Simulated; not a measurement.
# Thickness series in BaF2

The reference is BaF2 in the fluorite structure (space group Fm-3m, No. 225; a = 6.2464 Å). Axes: x, y, z lie along the cube axes.

Free-standing slabs (3 atom(s) a layer) normal to [111] with 15 Å of vacuum; in-plane cell held at bulk.

Calculations: PBE, no spin-orbit coupling.

Computed cases, in order: 1 layer; 2 layers; 3 layers; 4 layers; 5 layers; 6 layers.

Q: Between which two neighbouring cases does the gap turn between direct and indirect?

A: Between 1 layer (5.69 eV, direct at Γ) and 2 layers (6.07 eV, indirect, K–Γ (58 % along) → Γ). The whole series: 1 layer: 5.69 eV, direct at Γ; 2 layers: 6.07 eV, indirect, K–Γ (58 % along) → Γ; 3 layers: 6.14 eV, indirect, K–Γ (50 % along) → Γ; 4 layers: 6.17 eV, indirect, K–Γ (37 % along) → Γ; 5 layers: 6.18 eV, indirect, K–Γ (37 % along) → Γ; 6 layers: 6.20 eV, indirect, K–Γ (50 % along) → Γ.

Stability against distortions was not tested. Labels are those of the standard path for the cell's own space group.
